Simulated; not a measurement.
# Response to strain in Ge

Start from Ge in the diamond structure (space group Fd-3m, No. 227).

Ge has the cubic space group Fd-3m, origin choice 1 (No. 227), the diamond structure, Pearson symbol cF8. Cell: a = b = c = 5.674 Å, α = β = γ = 90.00°. Ge on 8b has 4 Ge at 2.457 Å (tetrahedral). (Neighbours: up to the widest gap in distance over summed covalent radii, below 1.35, at either atom.)
(The calculation used a cell of 2 atoms; values per cell refer to that cell.)

Strains are applied to the cell and any free atomic positions relax.

Computed with plane-wave PAW DFT at the r2SCAN level (unnamed code 500 eV), scalar-relativistic without spin-orbit coupling.

**Question.** Only one of these keeps a band gap. Which?
A) isotropic strain +1.50 %
B) isotropic strain +3.00 %
C) isotropic strain +0.50 %

**Answer.** C, isotropic strain +0.50 %. Computed: isotropic strain +1.50 %: zero; isotropic strain +3.00 %: zero; isotropic strain +0.50 %: 0.21 eV

A case with no gap was solved on a k-mesh chosen for an insulator, which is coarse for it. No phonon test of stability was made. A zero or small gap of Ge under isotropic strain +1.50 %, Ge under isotropic strain +3.00 % and Ge under isotropic strain +0.50 % can be the functional's error rather than a property of the material.
